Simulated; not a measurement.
**SnSe2: strain along the normal**

SnSe2 (1T layered, P-3m1, 23.863 Å³/atom and stress up to 0.01 GPa in the relaxed cell, c along z) under an equal strain ε in the (0001) plane with the normal axis free, as in a coherent film. PBEsol-D3(BJ) in a plane-wave DFT program (PAW, default set), 420 eV, 10×10×6 Γ-centred mesh, Fermi-Dirac smearing 0.05 eV; ions are relaxed, or left where forces stay under 0.02 eV/Å, within the symmetry of each cell. Against the start cell, which lies near the measured one, the relaxed cell differs by -7.3 % in volume and -6.5 % in c; the values below rest on it.

Here s stands for strain and y for normal strain.

| strain (%) | normal strain (%) |
|---|---|
| -3.00 | ? |
| -1.50 | 1.88 |
| -1.00 | 1.29 |
| -0.50 | 0.70 |
| 0.00 | 0.00 |
| 0.50 | -0.74 |
| 1.00 | -1.44 |
| 1.50 | -2.23 |

Taking a straight line for y over the 7 complete rows: Means: s 0, y -0.077. About the means, the sum of products is -9.6150 and the sum of squares of s is 7.0000; the slope is their ratio. Least squares gives y = -0.077 - 1.3736·s. Residuals (row less fit): -0.103, -0.007, 0.090, 0.077, 0.024, 0.011, -0.093; standard error 0.083 (degrees of freedom: 5). The slope, -1.37 ± 0.03, is the elastic response of the normal axis, −2C13/C33.

Question: What does the fit predict for y at s = -3.00, and how far is the calculated value from it?

Answer: y = -0.077 - 1.3736 × (-3.0) = 4.044%. The calculation gives 3.46%, 0.584% below the prediction (10.3 % of the range of y in the table). The row lies outside the fitted rows, so this is an extrapolation. From the scatter of the fitted rows alone, a prediction at this place has a standard error of 0.129%, so the miss is 4.5 times that.

The residuals are negative at both ends of the fitted rows and positive in the middle: the response is curved, which a straight line leaves out, and the curvature bends the far row below the line. This level leaves no gap over 0.05 eV at strain 0.00, 0.50, 1.00, 1.50 %. Rows are the converged runs of the series near zero and its far end; series whose fitted rows scatter by over a few per cent of the range, as at a crossing or softening among them, aren't shown in this form, nor equations of state whose B0' disagrees with the runs' pressures. Most that stay on the fit to the last digits aren't either.
